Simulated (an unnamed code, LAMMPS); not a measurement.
## Si well of 9 atomic layers along [001] in random Si0.5Ge0.5, 5 % Ge through the well

Cell 16.85 × 16.85 × 50.04 Å, Si394Ge254, 648 atoms. Prepared with Tersoff's 1989 multicomponent potential (SiCGe.tersoff) (LAMMPS): minimisation of the atomic positions in this fixed cell, which the potential holds under a tension of about 3.5 GPa. 

The atoms were relaxed on in the same fixed cell with PBE, support functions at accuracy medium on the grid of 370 eV run with the unnamed code. Basis: localised support functions (accuracy medium) on a full density matrix. k-points: zone centre alone; occupations: Fermi-Dirac, 0.010 eV; spin polarisation not allowed. No spin-orbit coupling.

Question: What does DFT change in the classical atomic positions at this fixed cell?

Answer: The energy falls by 0.5 meV an atom over 3 steps; atoms move by 0.014 Å root mean square, 0.03 Å at most.
```
quantity                   classical minimum  after DFT steps
-------------------------  -----------------  ---------------
4-fold atoms (%)                       100.0            100.0
spread of bond angles (°)                1.1              1.3
```
